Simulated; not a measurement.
Start of a relaxation of (BeS)13/(ZnO)3 zinc blende (110) superlattice on BeS (ZnO held in this type, which need not be the stable form):

```
CELL_PARAMETERS angstrom
      3.44791     0.00000     0.00000
      0.00000     4.87601     0.00000
      0.00000     0.00000    27.15001
ATOMIC_POSITIONS crystal
  Be 0.00000 0.00000 0.00000
  S  0.50000 0.25000 0.00000
  Be 0.50000 0.50000 0.06350
  S  0.00000 0.75000 0.06350
  Be 0.00000 0.00000 0.12699
  S  0.50000 0.25000 0.12699
  Be 0.50000 0.50000 0.19049
  S  0.00000 0.75000 0.19049
  Be 0.00000 0.00000 0.25399
  S  0.50000 0.25000 0.25399
  Be 0.50000 0.50000 0.31749
  S  0.00000 0.75000 0.31749
  Be 0.00000 0.00000 0.38098
  S  0.50000 0.25000 0.38098
  Be 0.50000 0.50000 0.44448
  S  0.00000 0.75000 0.44448
  Be 0.00000 0.00000 0.50798
  S  0.50000 0.25000 0.50798
  Be 0.50000 0.50000 0.57148
  S  0.00000 0.75000 0.57148
  Be 0.00000 0.00000 0.63497
  S  0.50000 0.25000 0.63497
  Be 0.50000 0.50000 0.69847
  S  0.00000 0.75000 0.69847
  Be 0.00000 0.00000 0.76197
  S  0.50000 0.25000 0.76197
  Zn 0.50000 0.50000 0.82281
  O  0.00000 0.75000 0.82281
  Zn 0.00000 0.00000 0.88098
  O  0.50000 0.25000 0.88098
  Zn 0.50000 0.50000 0.93916
  O  0.00000 0.75000 0.93916
```

Level of theory: PBE (plane waves to 420 eV, PAW). No spin–orbit coupling. Its k-point mesh 7×5×1, Fermi–Dirac width 0.01 eV.

Held fixed: cell quantities a, b, angles; free forces relaxed under 0.02 eV/Å.

What does it relax into, and how much energy is released?

The energy falls by 1.953 eV, and the end has space group Pmm2, which the start had and the run cannot lower.

```
CELL_PARAMETERS angstrom
      3.44791     0.00000     0.00000
      0.00000     4.87601     0.00000
      0.00000     0.00000    26.96666
ATOMIC_POSITIONS crystal
  Be 0.00000 0.97987 0.99190
  S  0.50000 0.23470 0.99971
  Be 0.50000 0.48503 0.06290
  S  0.00000 0.73536 0.05991
  Be 0.00000 0.98410 0.12456
  S  0.50000 0.23369 0.12591
  Be 0.50000 0.48423 0.18951
  S  0.00000 0.73422 0.18887
  Be 0.00000 0.98409 0.25297
  S  0.50000 0.23407 0.25326
  Be 0.50000 0.48412 0.31711
  S  0.00000 0.73414 0.31699
  Be 0.00000 0.98411 0.38098
  S  0.50000 0.23410 0.38098
  Be 0.50000 0.48412 0.44486
  S  0.00000 0.73414 0.44498
  Be 0.00000 0.98409 0.50900
  S  0.50000 0.23407 0.50871
  Be 0.50000 0.48423 0.57246
  S  0.00000 0.73422 0.57310
  Be 0.00000 0.98410 0.63740
  S  0.50000 0.23369 0.63606
  Be 0.50000 0.48503 0.69907
  S  0.00000 0.73536 0.70206
  Be 0.00000 0.97987 0.77007
  S  0.50000 0.23470 0.76226
  Zn 0.50000 0.57207 0.82243
  O  0.00000 0.81233 0.82154
  Zn 0.00000 0.08314 0.88098
  O  0.50000 0.31462 0.88098
  Zn 0.50000 0.57207 0.93954
  O  0.00000 0.81233 0.94043
```
